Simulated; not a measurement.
Worked example: relaxation of cell and atoms of AlGaN₂ (P3m1, 4 atoms in the cell).

Method: LDA (PW92), default PAW files made with PBE (plane waves).

The change in words: atoms on their sites; basis.ecutwfc: 420 eV → 505 eV; relax: default → cell and atoms. Reference geometry:
```
AlGaN2
1.0
    3.12955     0.00000     0.00000
   -1.56478     2.71027     0.00000
    0.00000     0.00000     5.07141
Al Ga N
1 1 2
Direct
  0.00000   0.00000   0.00912
  0.66667   0.33333   0.49717
  0.66667   0.33333   0.11180
  0.00000   0.00000   0.62816
```

Reference input (self-consistent single point, DFT, LDA (PW92), plane waves, default PAW files made with PBE): basis.ecutwfc = 420 eV; kpoints.mp_grid.grid = 9 9 5; hamiltonian.xc = lda; hamiltonian.pseudopotentials = {kind: paw} (the program's default PAW files); scf.occupations.method = fixed. This run's input differs from it in these lines:

Input:
```diff
@@ -7,3 +7,3 @@
   atoms:
-    - { symbol: Al, position_ang: [0.000000, 0.000000, 5.117652] }
+    - { symbol: Al, position_ang: [0.000000, 0.000000, 5.067653] }
     - { symbol: Ga, position_ang: [1.564779, 0.903423, 2.521351] }
@@ -12,3 +12,3 @@
 basis:
-  ecutwfc: 420.0 eV
+  ecutwfc: 505.0 eV
 kpoints:
@@ -20,2 +20,4 @@
   occupations: { method: fixed }
+relax:
+  cell: {}
 output:
```

Log, with long lists cut:

```
   [... SCF lines of the steps left out ...]
relax step   1: F+E_penalty+E_count = -4971.93348175 eV  Δ(F+E_penalty+E_count) = +0.000e0 eV  max|allowed force component| = 1.802e-1 eV/Å  Δτ_max = 0.0000 Å  P = -2.105 GPa  Ω = 43.015 Å³  (7 SCF iters, dr2 threshold 1.00e-7 eV, accepted)
relax step   2: F+E_penalty+E_count = -4971.93671683 eV  Δ(F+E_penalty+E_count) = -3.235e-3 eV  max|allowed force component| = 7.638e-2 eV/Å  Δτ_max = 0.0040 Å  P = -0.935 GPa  Ω = 42.767 Å³  energy of the carried Pulay correction = +2.873e-5 eV  (5 [...]
   [... lines left out ...]
relax step   4: F+E_penalty+E_count = -4971.93748029 eV  Δ(F+E_penalty+E_count) = -2.252e-6 eV  max|allowed force component| = 3.893e-3 eV/Å  Δτ_max = 0.0002 Å  P = +0.002 GPa  Ω = 42.574 Å³  energy of the carried Pulay correction = +5.125e-5 eV  (3 [...]
relax step   5: F+E_penalty+E_count = -4971.93742953 eV  Δ(F+E_penalty+E_count) = +5.077e-5 eV  max|allowed force component| = 3.818e-3 eV/Å  Δτ_max = 0.0000 Å  P = -0.001 GPa  Ω = 42.574 Å³  stress off target by 1.45e-2 GPa  SCF on the basis [...]
basis re-selected at this cell: Δ(F+E_penalty+E_count) = +5.077e-5 eV, ΔP = -0.003 GPa vs the last step
the relaxation is at rest under the 6 symmetry operations that the run kept from its start: a minimum is not shown …
Stability not checked: this state was not tested for a lower state beside it, because too few of the mixer's solves of this state at the end of the SCF gave a …
Free energy (F): -4971.937430 eV
Internal energy: -4971.937430 eV  (E = F + TS)
   [... lines left out ...]
Fermi energy:    8.548855 eV
  cell:  # Å, volume = 42.5736 Å³
   [... lines left out ...]
  atoms:
    - { symbol: Al, position: [5.554716570966959e-17, -5.551115123125783e-17, 0.999460148658472] }
    - { symbol: Ga, position: [0.6666666666666667, 0.33333333333333326, 0.49714935454026515] }
    - { symbol: N, position: [0.6666666666666667, 0.33333333333333326, 0.1129149674677643] }
    - { symbol: N, position: [5.527825291545446e-17, -5.551115123125783e-17, 0.6268653983362957] }
```

The run converged. 

Summary of the result:
* **Free energy E − TS (on the zero of these files)**: -4971.9374 eV
* **Top of the valence band (on the code's own zero)**: 8.55 eV
* **Gap on the k-point mesh**: 3.09 eV
* **Pressure**: 0.00 GPa
* **Largest force (vector length)**: 0.004 eV/Å
* **Final cell**: a = 3.119 Å, b = 3.119 Å, c = 5.053 Å, α = 90.00°, β = 90.00°, γ = 120.00°
* **Final volume per atom**: 10.64 Å³
* **Relaxation steps**: 5

The starting cell comes from a database of computed structures (which also holds hypothetical and non-ambient phases and stackings), without a prior relaxation at this level. Its lattice was rescaled by up to half a per cent. The relaxation keeps the symmetry of its start, so its end need not be a minimum. The program's pressure includes its estimate of the finite-basis (Pulay) stress.
